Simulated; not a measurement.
**Ta5Si3 (I4/mcm, No. 140)**

Level of theory: PBE-D3(BJ) (plane waves, PAW).

Settings: plane-wave cutoff 500 eV, scalar-relativistic PAW data made under PBE.

Cell: relaxed at this level.

```json
{
 "equilibrium_volume_per_atom": "15.57 Å³/atom",
 "lattice_constant_a": "6.495 Å",
 "c axis length": "11.812 Å"
}
```

Spin–orbit coupling is not included.

Computed values are for the static lattice.

The program is a code for electronic structure.
